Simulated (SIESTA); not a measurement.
# A short convergence ladder for CdSe (P3m1, 4 atoms in the cell)

```
CELL_PARAMETERS angstrom
      2.14355    -3.71274     0.00000
      2.14355     3.71274     0.00000
      0.00000     0.00000     6.98897
ATOMIC_POSITIONS crystal
  Cd 0.66667 0.33333 0.50715
  Cd 0.33333 0.66667 0.00000
  Se 0.66667 0.33333 0.87600
  Se 0.33333 0.66667 0.37600
```

Base method: GGA PBEsol, numerical atomic orbitals DZP, PseudoDojo PBEsol standard norm-conserving potentials (rewritten from UPF to PSML) (SIESTA).

Base settings: XC.functional = GGA; XC.authors = PBEsol; potentials = PseudoDojo PBEsol standard; PAO.BasisSize = DZP; PAO.EnergyShift = 0.01 Ry; MeshCutoff = 300 Ry; kgrid.MonkhorstPack = 6 6 3; OccupationFunction = FD; ElectronicTemperature = 580.23 K; MaxSCFIterations = 150.

**The width of Fermi-Dirac smearing**

The mesh stays at the base's, so the ladder's end is converged at best in this setting alone.

Only quantities that move along the ladder and can be compared are tabulated.

| ElectronicTemperature | free energy less the last step's (meV/atom) | pressure (GPa) | largest difference of a force vector from the last step's (eV/Å) |
|---|---|---|---|
| 11604.5 K | -270.33 | 2.83 | 0.069 |
| 5802.26 K | -20.27 | 0.20 | 0.017 |
| 2320.9 K | -0.74 | -0.20 | 0.003 |
| 1160.45 K | -0.03 | -0.23 | 0.000 |
| 232.09 K | 0.00 | -0.23 | 0.000 |

Widest ElectronicTemperature that holds the free energy within 5 meV/atom of the last step, with all finer ones: 2320.9 K; the step before is off by 20 meV/atom.

Widest ElectronicTemperature that holds the forces within 0.02 eV/Å of the last step, with all finer ones: 5802.26 K; the step before is off by 0.069 eV/Å.

Widest ElectronicTemperature that holds the pressure within 0.2 GPa of the last step, with all finer ones: 2320.9 K; the step before is off by 0.43 GPa.

On the base run: the starting cell has typed, rounded lattice constants, without a prior relaxation at this level. Its lattice was rescaled by up to half a per cent. One atom was moved a little off its site on purpose. Values carry the incompleteness of an atom-centred basis.
